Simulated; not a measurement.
## By hand: energy of configuration A over configuration B

This concerns the energy of configuration A over configuration B. The value is E(A) − E(B).

A: a slab of HfO2 (P2₁/c) cut along (1 1 -1), 40 atoms, oblique cell of 7.33 × 6.78 Å (44.6 Å²), symmetry P1 within 0.02 Å, 10.9 Å thick under 16 Å of vacuum, in-plane vectors held at the crystal's; planes from bottom to top: O | Hf4O4 | O3 | Hf4O8 | O3 | Hf4O4 | O | CH3, its two faces unlike (dipole correction applied); added, foreign or displaced atoms, above the top plane: CH3 bound through C to 1 O at 1.42 Å; spin state with PBE: net moment 1.0 μB a cell.

B: a slab of HfO2 (P2₁/c) cut along (1 1 -1), 40 atoms, oblique cell of 7.33 × 6.78 Å (44.6 Å²), symmetry P1 within 0.02 Å, 11.0 Å thick under 16 Å of vacuum, in-plane vectors held at the crystal's; planes from bottom to top: O | Hf4O4 | O3 | Hf4O8 | O3 | Hf4O4 | O | CH3, its two faces unlike (dipole correction applied); added, foreign or displaced atoms, above the top plane: CH3 only loosely held, its C 2.86 Å from 1 Hf, well beyond a normal Hf–C single bond; spin state with PBE: net moment 1.0 μB a cell.

The program with PAW potentials; structures come from PBE relaxations, nuclei static, no net charge. The program runs with its default PAW set. Other levels take these structures. The lattices are those relaxed with PBE, so at other levels the solids can be strained, which adds to the spread. Larger cells are relaxed from a start prepared with the learned potential CHGNet, on a coarser mesh till forces fall under 0.03 eV/Å, which some starts already meet. A dispersion term (D3(BJ), or D4 for r2SCAN) was computed beside these levels and is taken off wherever the name lacks it. The PAW files were made for PBE and serve at the other functionals too. Space groups of crystals are read within 0.01 Å. Spin-orbit coupling is left out. No search over spin orders was made beyond those shown.

Total energies of the cells in eV, at zero smearing width. They compare only within one column; the weights balance every element.

| cell | atoms | weight | PBE | RPBE |
|---|---|---|---|---|
| A: HfO2(1 1 -1) slab with CH3 | 40 | +1 | -202631.88727 | -202824.23833 |
| B: HfO2(1 1 -1) slab with CH3 | 40 | −1 | -202632.08316 | -202824.60744 |

PBE: (-202631.88727) − (-202632.08316) = 0.196 eV.

RPBE: (-202824.23833) − (-202824.60744) = 0.369 eV.

What follows from the PBE value: With equal degeneracies and no entropy terms, the ratio of A to B in equilibrium is exp(−ΔE/k_BT) with ΔE = 0.196 eV: 5.1×10^-4 at 300 K and 0.10 at 1000 K.
